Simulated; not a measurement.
**Worked example: self-consistent single point of Li2O (I4mm, 3 atoms in the cell) in the unnamed code**

Computed with LDA (PW92), default PAW files made with PBE (plane waves; the unnamed code).

Input:

Unnamed-code input:
```yaml
crystal:
  lattice:
    - [0.000000, 2.298450, 2.298450]
    - [2.298450, 0.000000, 2.298450]
    - [2.298450, 2.298450, 0.000000]
  atoms:
    - { symbol: Li, position: [0.250000, 0.250000, 0.250000] }
    - { symbol: Li, position: [0.750000, 0.750000, 0.750000] }
    - { symbol: O, position: [0.010877, 0.010877, -0.010877] }
basis:
  ecutwfc: 30.9 Ry
kpoints:
  mp_grid: { grid: [9, 9, 9] }
hamiltonian:
  xc: lda
  pseudopotentials: { kind: paw }
scf:
  occupations: { method: fermi_dirac, width: 0.0015 Ry }
output:
  forces: true
  eigenvalues: true
  stress: true
```

Output, abridged:

```
WARN dft: RAYON_NUM_THREADS=1 ignored (pool sized by the plan → 1); use --threads N
Pseudopotentials: kind: paw
Pseudopotential: Li, paw, valence charge 3
Pseudopotential: O, paw, valence charge 6
Crystal: 3 atoms, lattice volume = 24.285 Å³
Basis set: ecut = 420.4159175005146 eV, 531 PW (Γ)
Bands: 10, of which v1, the nominal top of the filled ones, is band 6 counted from 1 (5 counted from 0)
Symmetry: 8 space group operations
Space group: I4mm (ITA 107), of the structure as read, at distance tolerance 2.9e-5 Å
k-points: 75 of 729 (time reversal used)
PAW frozen core: O, regenerated for the run's functional, and the local potential with it
Initial density: superposition of atomic densities (neutral atoms: chi_scale 0, normalization atom), corrected by the library's trained network
Initial wavefunctions: pseudopotential atomic-orbital guess
Eigensolver: davidson
Functional: x = slater, c = lda
SCF iter   1: F=—  HF=-961.910069 eV  |F-HF|=—  |Δ(HF+E_count)|=         —  Δρ=1.61e-2  dr2=5.48e-2  ethr=1.77e-3  ⟨swp⟩=4.8  Hψ=4296  notcnv=0
all-band conjugate gradients solve this SCF's bands
preconditioner: auto → none
SCF iter   2: F=—  HF=-961.888837 eV  |F-HF|=—  |Δ(HF+E_count)|=   2.12e-2  Δρ=5.30e-3  dr2=6.39e-3  ethr=4.57e-4  ⟨swp⟩=2.0  Hψ=1616  notcnv=0
SCF iter   3: F=—  HF=-961.885665 eV  |F-HF|=—  |Δ(HF+E_count)|=   3.17e-3  Δρ=6.25e-4  dr2=5.08e-5  ethr=5.32e-5  ⟨swp⟩=2.2  Hψ=1469  notcnv=0
SCF iter   4: F=—  HF=-961.885645 eV  |F-HF|=—  |Δ(HF+E_count)|=   1.97e-5  Δρ=5.02e-5  dr2=6.18e-7  ethr=4.24e-7  ⟨swp⟩=1.7  Hψ=920  notcnv=0
iter 5 did not close the SCF: its close was put off for the readings that it lacked (scf_convergence_deferred on its scf_iter line)
SCF iter   5: F=-961.885645 eV  HF=-961.885645 eV  |F-HF|=5.76e-9  |Δ(HF+E_count)|=   4.97e-8  Δρ=9.85e-6  dr2=1.19e-8  ethr=5.15e-9  ⟨swp⟩=2.2  Hψ=1000  notcnv=0
SCF iter   6: F=-961.885645 eV  HF=-961.885645 eV  |F-HF|=5.90e-11  |Δ(HF+E_count)|=  6.74e-11  Δρ=8.54e-7  dr2=1.06e-10  ethr=9.95e-11  ⟨swp⟩=1.9  Hψ=2189  notcnv=0
SCF 1 converged in 6 iterations: F = -961.885645 eV  dr2 = 1.06e-10
SCF converged after 6 iterations
Free energy (F): -961.885645 eV
Harris-Foulkes:  -961.885645 eV  (|F-HF|=5.90e-11)
Internal energy: -961.885645 eV  (E = F + TS)
E sigma→0 (E₀):  -961.885645 eV
Fermi energy:    5.120156 eV
--- Per-component energies (eV) ---
  E_band       = -172.027131
  E_kinetic    = 221.383019
  E_local      = -563.270773  (includes V_loc(G=0)·N_el)
  E_nonlocal   = -15.707047
  E_hartree    = 184.502799
  E_xc         = -95.763754
  E_vxc        = -123.585096  (∫ρ·V_xc dr)
  E_paw        = -184.313365  (= ΣΔE_a)
  E_vpaw       = -59.855656  (= ΣTr[D̂ρ^β])
  E_aug_tail   = 0.002645  (compensation charges beyond the density's cutoff)
  E_ewald      = -508.816091
  E_core_change = 0.096921  (= ΣΔE_core)
  E_smearing   = -0.000000  (= −TS)
  E_closure    = -0.000000  (closes the sum)
  Σ components = -961.885645   (vs F -961.885645, Δ=0.00e0)
--- Forces (eV/Å), atoms counted from 1 ---
  atom   1  Li    -0.00000000    -0.00000000     0.12063065
  atom   2  Li     0.00000000    -0.00000000     0.12063065
  atom   3  O     -0.00000000     0.00000000    -0.24126179
  max |Σ_I F_I| component: 4.92e-7 eV/Å
--- Stress (GPa, compression-positive) ---
       -5.432881       0.000000       0.000000
        0.000000      -5.432881       0.000000
        0.000000      -0.000000      -5.522782
  P = ⅓ Tr σ = -5.4628 GPa (-54.628 kbar)
  The stress holds the Pulay correction. Without it, at fixed plane waves, as pw.x and ABINIT print it: P = -6.1518 GPa
--- Band table (eV; the first three rows and the last of 75) ---
  k-point 0: bands = ["-39.1708", "-38.7843", "-12.4770", "2.6463", "2.6463", "2.6558", "8.0018", "14.3435", "14.3532", "14.3532"]
  k-point 1: bands = ["-39.1572", "-38.7942", "-12.4543", "2.2276", "2.5866", "2.5953", "8.3245", "14.3387", "14.5336", "14.5817"]
  k-point 2: bands = ["-39.1187", "-38.8232", "-12.3941", "1.3074", "2.4405", "2.4488", "9.1242", "14.2892", "14.8231", "14.8498"]
  k-point 74: bands = ["-39.0106", "-38.8999", "-12.2171", "0.9870", "1.0839", "1.2643", "7.8902", "15.5344", "15.9832", "17.2876"]
```

The run converged in 6 iterations.

The starting cell has typed, rounded lattice constants, without a prior relaxation at this level. Its lattice was rescaled by up to half a per cent. One atom was moved a little off its site on purpose. With a pressure of about -5 GPa the cell is away from its equilibrium volume at this level. The unnamed code's pressure includes its estimate of the finite-basis (Pulay) stress. Without the estimate this run gives -6.15 GPa. Another mesh or the band path of this cell gives a smaller gap, so this value is not converged in the mesh.
